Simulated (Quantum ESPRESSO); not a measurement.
## Quick settings and what they miss: a (100) slab of GaP (cut from a parent of space group no. 216; 8 atoms in the cell)

Self-consistent single point.

```
GaP
1.0
    3.81016     0.00000     0.00000
    0.00000     3.81016     0.00000
    0.00000     0.00000    21.54030
Ga P
4 4
Direct
  0.00000   0.00000   0.46836
  0.50000   0.50000   0.34182
  0.00000   0.00000   0.72145
  0.50000   0.50000   0.59491
  0.50000   0.00000   0.27855
  0.00000   0.50000   0.40509
  0.50000   0.00000   0.53164
  0.00000   0.50000   0.65818
```

Level of theory: LDA (PZ), GBRV 1.5 ultrasoft (LDA) pseudopotentials (plane waves; Quantum ESPRESSO).

Base settings: ecutwfc = 50 Ry; ecutrho = 250 Ry; occupations = smearing; smearing = fd; degauss = 0.0073499 Ry; mixing_mode = local-TF; potentials = {Ga: ga_lda_v1.4.uspp.F.UPF, P: p_lda_v1.5.uspp.F.UPF}; K_POINTS = automatic 7 7 1 0 0 0; conv_thr = 1e-09 Ry; mixing_beta = 0.5.

Tight run (finer mesh or higher cutoff; not a proven limit): ecutwfc: 50 Ry → 70 Ry; ecutrho: 250 Ry → 350 Ry; conv_thr: 1e-09 Ry → 7.3e-11 Ry; K_POINTS: automatic 7 7 1 0 0 0 → automatic 10 10 1 0 0 0. It gave Fermi level (on the code's own zero) 1.16 eV; pressure averaged over the cell with its vacuum -0.90 GPa; largest force (vector length) 0.402 eV/Å.

Quick runs, as changes from the base:
- A: the base itself
- B: ecutwfc: 50 Ry → 35 Ry; ecutrho: 250 Ry → 175 Ry; smearing: fd → cold; degauss: 0.0073499 Ry → 0.0147 Ry; K_POINTS: automatic 7 7 1 0 0 0 → automatic 8 8 1 0 0 0
- C: ecutwfc: 50 Ry → 30 Ry; ecutrho: 250 Ry → 150 Ry; smearing: fd → cold; degauss: 0.0073499 Ry → 0.0099958 Ry; K_POINTS: automatic 7 7 1 0 0 0 → automatic 6 6 1 0 0 0
- D: ecutwfc: 50 Ry → 30 Ry; ecutrho: 250 Ry → 150 Ry; K_POINTS: automatic 7 7 1 0 0 0 → automatic 3 3 1 0 0 0
- E: ecutwfc: 50 Ry → 25 Ry; ecutrho: 250 Ry → 125 Ry; smearing: fd → cold; degauss: 0.0073499 Ry → 0.0099958 Ry; conv_thr: 1e-09 Ry → 7.3e-06 Ry; pseudopotentials: {Ga: ga_lda_v1.4.uspp.F.UPF, P: p_lda_v1.5.uspp.F.UPF} → {Ga: ga_pbesol_v1.4.uspp.F.UPF, P: p_pbesol_v1.5.uspp.F.UPF}; K_POINTS: automatic 7 7 1 0 0 0 → automatic 8 8 1 0 0 0 [PBEsol]
- F: ecutwfc: 50 Ry → 25 Ry; ecutrho: 250 Ry → 125 Ry; K_POINTS: automatic 7 7 1 0 0 0 → automatic 4 4 1 0 0 0

Energies are extrapolated to zero smearing width, which holds to low order in the width alone (under cold and Methfessel-Paxton smearing the free energy itself is taken).

Dashes: energy of E, another energy zero.

† marks runs with another functional, U, potentials or spin treatment: their distance from the tight run is not a convergence error alone.

The count of work is k-points × plane waves × bands × iterations; it is no time. Core times come from one kind of shared machine and are given to one figure; runs under 30 s give none.

The starting cell comes from a database of computed structures (which also holds hypothetical and non-ambient phases and stackings), without a prior relaxation at this level. The slab is cut from that crystal, and its faces are unrelaxed. Its lattice was rescaled in the plane by a random factor within 2.5 % of one. Spin polarisation is off, though cut faces can carry moments; the slab shows no gap. The two faces of this cut differ, and no dipole correction was used.

| run | energy less tight (meV/atom) | largest miss in a force vector (eV/Å) | count of work / tight | core time / tight (rough) |
|---|---|---|---|---|
| A | 11.3 | 0.030 | 0.25 | 0.3 |
| B | 34.7 | 0.032 | 0.23 | 0.2 |
| C | 63.1 | 0.034 | 0.12 | 0.10 |
| D | 133.2 | 0.182 | 0.030 | 0.04 |
| E† | – | 0.203 | 0.094 | 0.08 |
| F | 593.5 | 0.084 | 0.051 | 0.05 |

Among the runs at the tight run's level, the energy misses run from 11.3 to 593.5 meV/atom.
